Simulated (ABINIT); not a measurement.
A user runs ABINIT on VW (Cmmm, 2 atoms in the cell) and asks whether the run is sound. The aim is a self-consistent single point with DFT, LDA (PW92), plane waves, PAW (JTH v2.0 LDA PAW).

Cell that was meant: a = 2.6756 Å, b = 2.6756 Å, c = 4.2261 Å, α = 90.00°, β = 90.00°, γ = 110.31°.

Part of the input:

```
nshiftk 1
shiftk 0 0 0
nstep 60
toldfe 0.01
prtwf 0
prtden 0
prtvol 1
```

Log, with long lists cut:

```
 Symmetries : space group Cm m m (# 65); Bravais oC (1-face-center ortho.)

 -outvars: echo values of preprocessed input variables --------
   [... lines left out ...]

 getcut: wavevector=  0.0000  0.0000  0.0000  ngfft=  27  27  40
         ecut(hartree)=     30.000   => boxcut(ratio)=   2.03139

 Fine grid specifications (used for densities):

 getcut: wavevector=  0.0000  0.0000  0.0000  ngfft=  36  36  60
         ecut(hartree)=     60.000   => boxcut(ratio)=   2.04216

   1.83570666E+03                                ecore*ucvol(ha*bohr**3)

 newkpt: prtvol=0 or 1, do not print more k-points.
_setup2: Arith. and geom. avg. npw (full set) are    1502.397    1502.386
--- !BeginCycle
solver: {iscf: 17, nstep: 60, nline: 4, wfoptalg: 10, }
tolerances: {toldfe: 1.00E-02, }
...

     iter   Etot(hartree)      deltaE(h)  residm     nres2
 ETOT  1  -135.28323394468    -1.353E+02 1.890E+01 1.350E+02
 ETOT  2  -142.68474607444    -7.402E+00 1.976E-01 5.147E+02
 ETOT  3  -141.67801434553     1.007E+00 9.311E-02 9.543E+01
 ETOT  4  -141.62025823919     5.776E-02 5.611E-02 6.776E+01
 ETOT  5  -141.59476223262     2.550E-02 2.922E-02 5.359E+01
 ETOT  6  -141.50879977832     8.596E-02 4.560E-02 4.303E-01
 ETOT  7  -141.51122611252    -2.426E-03 3.309E-03 2.532E-01
 ETOT  8  -141.51341238714    -2.186E-03 2.532E-03 2.405E+00
 At SCF step    8, etot is converged :
  for the second time, diff in etot=  2.186E-03 < toldfe=  1.000E-02

 Cartesian components of stress tensor (hartree/bohr^3)
  sigma(1 1)= -2.14565416E-03  sigma(3 2)=  0.00000000E+00
  sigma(2 2)= -2.16714127E-03  sigma(3 1)=  0.00000000E+00
  sigma(3 3)= -2.40979250E-03  sigma(2 1)=  0.00000000E+00

 ----iterations are completed or convergence reached----

 reduced coordinates (array xred) for    2 atoms
       0.000000000000      0.000000000000      0.000000000000
       0.500000000000      0.500000000000      0.500000000000
 cartesian forces (eV/Angstrom) at end:
    1     -0.00000000000000    -0.00000000000000    -0.00000000000000
    2     -0.00000000000000    -0.00000000000000    -0.00000000000000
   [... lines left out ...]
 Fermi (or HOMO) energy (hartree) =   0.37568   Average Vxc (hartree)=  -0.48223
   [... lines left out ...]
total_energy        : -1.41284604504895E+02
total_energy_eV     : -3.84454960669099E+03
...

-Cartesian components of stress tensor (GPa)         [Pressure=  6.5928E+01 GPa]
- sigma(1 1)= -6.31273142E+01  sigma(3 2)=  0.00000000E+00
- sigma(2 2)= -6.37594867E+01  sigma(3 1)=  0.00000000E+00
- sigma(3 3)= -7.08985313E+01  sigma(2 1)=  0.00000000E+00

 Calculation completed.
```

Is anything amiss in this input, and did it matter?

The run is not sound. The fault is a convergence threshold that is too loose. A loop that stops early leaves an energy error of second order in the density error, but errors of first order in forces and stress. To fix it, tighten the threshold. The run converged in 8 iterations without an error; against the sound input the free energy falls by 34.7 meV/atom and the pressure goes from -2.87 to 65.93 GPa.

The sound input it was made from differs as follows (other fixes are possible):
```diff
-toldfe 0.01
+tolvrs 1.0e-10
```

With that input, the run converged in 22 iterations: free energy E − TS -3850.71 eV; Fermi level (on the code's own zero) 10.05 eV; pressure -2.87 GPa (DFT, LDA (PW92), plane waves, PAW (JTH v2.0 LDA PAW)).

On the sound input: the starting cell comes from a database of computed structures (which also holds hypothetical and non-ambient phases and stackings), without a prior relaxation at this level. Its lattice was rescaled by a random factor within 2.5 % of one. Spin polarisation is off.
